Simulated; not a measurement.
## Alloy series in BaTiO3

The parent structure is BaTiO₃ (space group P4mm, No. 99).

```yaml
crystal:
  lattice:
    - [3.97219, 0.00000, 0.00000]
    - [0.00000, 3.97219, 0.00000]
    - [0.00000, 0.00000, 4.11302]
  atoms:
    - { symbol: Ti, position: [0.50000, 0.50000, 0.45235] }
    - { symbol: Ba, position: [0.00000, 0.00000, 0.93424] }
    - { symbol: O, position: [0.50000, 0.50000, 0.89516] }
    - { symbol: O, position: [0.50000, 0.00000, 0.41213] }
    - { symbol: O, position: [0.00000, 0.50000, 0.41213] }
```

The other end (x = 1) is BaCaO$_{3}$ (space group P4mm, No. 99; ferromagnetic; a hypothetical phase, not in the database extracts checked): 17.83 Å³/atom, gap zero; this end may not be an ambient phase.

Ca replaces a fraction x of Ti with no charge compensation, so the mixed cells are hypothetical; they were run ferromagnetic, with the moments mainly on oxygen. Each row is one relaxed cell, labelled by x, atoms in the cell and starting space group. Arrangement A (Ca and Ti in alternating layers) and the Amm2 cell both relaxed to non-polar P4/mmm, while arrangement B stayed polar (P4mm). The Amm2 cell and arrangement B have the same Ca/Ti order (columns of Ca and of Ti) and differ in the polar distortion.

The values are results of plane-wave PAW DFT at the r2SCAN level (unnamed code 500 eV), no spin-orbit coupling, not measurements.

Notes on the quantities. deviation of the volume from the linear: Vegard-type) interpolation; mixing energy: to 0.01 eV only: unlike meshes or grids; against an end that may be hypothetical.

```json
[
 {"change": "base", "deviation of the volume from the linear": "–", "mixing energy": "–", "largest site moment": "0.00 μB", "density": "5.97 g/cm³"},
 {"change": "x(Ca) = 0.5, 10 atoms, P4mm (arrangement A)", "deviation of the volume from the linear": "-4.1 %", "mixing energy": "+0.01 eV/atom", "largest site moment": "0.57 μB", "density": "5.15 g/cm³"},
 {"change": "x(Ca) = 0.5, 10 atoms, Amm2", "deviation of the volume from the linear": "___", "mixing energy": "___", "largest site moment": "0.46 μB"},
 {"change": "x(Ca) = 0.5, 10 atoms, P4mm (arrangement B)", "deviation of the volume from the linear": "-0.9 %", "mixing energy": "-0.06 eV/atom", "largest site moment": "0.46 μB", "density": "4.99 g/cm³"}
]
```

Task: What belongs in the blanks?

Result: 
- x(Ca) = 0.5, 10 atoms, Amm2, deviation of the volume from the linear: -3.3 %
- x(Ca) = 0.5, 10 atoms, Amm2, mixing energy: -0.05 eV/atom

Other magnetic orders, which the real material may have, were not ruled out. These are small ordered cells, not random alloys; other orderings at the same x differ. No phonon test of stability was made. No Hubbard U is applied, and correlation can decide whether such a compound is a metal. Spin-polarised in the final run: Ba2CaTiO6 and BaCaO3; the other runs are not.
